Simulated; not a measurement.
## (Si,C): CSi$_{31}$

A 32-atom cell of (Si,C) started in the diamond structure, site fractions Si 0.969, C 0.031, short-range order -0.03 in the first shell of the mixed sites (0 is random, a negative value favours unlike neighbours), space group I-43m at the end, an ordered arrangement that its symmetry holds.

The mixing enthalpy is taken against the end members in the diamond type, relaxed in the same cell and mesh.

Levels used, each named beside its values: PBE (plane waves to 420 eV, PAW); HSE06 (plane waves to 420 eV, PAW). Geometries and values that name no level are of the first. No spin–orbit coupling; PBE gaps are too small against experiment. Its k-point mesh 3×3×3, Fermi–Dirac width 0.01 eV. HSE06 ran on meshes of its own (2×2×2); its edges and gaps are taken over the mesh and over extra points off it, mostly where PBE has its edges.

The volume per atom is 19.67 Å³ and the Si–Si bonds is 2.364 Å on average, from 2.338 to 2.393 (60). The C–Si bonds is 2.004 Å on average, from 2.004 to 2.004 (4), the mixing enthalpy per site of the mixed sublattice is 37 meV and the departure of the mean lattice parameter from Vegard's line comes out as -0.2 %. The PBE gap over the mesh and listed points off it is 0.55 eV and the HSE06 gap (2×2×2 mesh) is 1.11 eV.

```
CELL_PARAMETERS angstrom
      5.39843     5.39843     5.39843
      5.39843    -5.39843     5.39843
      5.39843     5.39843    -5.39843
ATOMIC_POSITIONS crystal
  Si 0.75613 0.24678 0.74678
  Si 0.74710 0.50290 0.50613
  Si 0.00322 0.49387 0.74678
  Si 0.71429 0.75000 0.25000
  Si 0.99678 0.75000 0.49710
  Si 0.25290 0.75000 0.75322
  Si 0.74710 0.00613 0.00290
  Si 0.99678 0.99710 0.25000
  Si 0.28571 0.96429 0.46429
  Si 0.50000 0.99710 0.75322
  Si 0.00322 0.24678 0.99387
  Si 0.25290 0.25322 0.25000
  Si 0.50000 0.25322 0.49710
  Si 0.24387 0.50290 0.00290
  Si 0.50000 0.53571 0.25000
  Si 0.50000 0.75000 0.03571
  Si 0.50000 0.25000 0.75000
  Si 0.50000 0.50652 0.49467
  Si 0.74467 0.50533 0.76185
  C  0.50000 0.75000 0.25000
  Si 0.74348 0.75000 0.49467
  Si 0.00000 0.75000 0.75000
  Si 0.50000 0.99467 0.00652
  Si 0.74348 0.99467 0.25000
  Si 0.01185 0.99348 0.49348
  Si 0.25652 0.99348 0.73815
  Si 0.74467 0.26185 0.00533
  Si 0.00000 0.25000 0.25000
  Si 0.25652 0.23815 0.49348
  Si 0.98815 0.50533 0.00533
  Si 0.25533 0.50652 0.25000
  Si 0.25533 0.75000 0.00652
```
